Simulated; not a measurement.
**Effective masses and thermopower of ZnSe under load (space group I-4m2)**

Given:

```yaml
crystal:
  lattice:
    - [0.00000, 2.87901, 2.65849]
    - [2.87901, 0.00000, 2.65849]
    - [2.87901, 2.87901, 0.00000]
  atoms:
    - { symbol: Zn, position: [0.00000, 0.00000, 0.00000] }
    - { symbol: Se, position: [0.25000, 0.25000, 0.25000] }
```

Method: r2SCAN with spin-orbit coupling, rigid bands (plane waves, PAW). Condition of this run: uniaxial stress along [001] of 2.4 GPa (compression positive) (the target of the relaxation). How the cell was made: cell and atoms relaxed with PBEsol, then loaded as said.

```yaml
band_gap: 1.75 eV
electron conductivity mass (300 K, dilute): 0.136 mₑ
hole conductivity mass (300 K, dilute): 0.62 (x), 0.62 (y), 0.28 (z) mₑ
effective density of states N_c (300 K): 1.2e18 cm⁻³
effective density of states N_v (300 K): 6.9e18 cm⁻³
density_of_states_mass_electrons: 0.131 mₑ
density_of_states_mass_holes: 0.42 mₑ
Seebeck coefficient, n-type 1e19 cm⁻³, 300 K: -83 μV/K
Seebeck coefficient, p-type 1e19 cm⁻³, 300 K: 213 μV/K
```

Rigid bands; masses and Seebeck coefficients take one relaxation time τ for all states and one kind of carrier; polarons and phonon drag are left out. Geometry: cell and atoms relaxed with PBEsol.
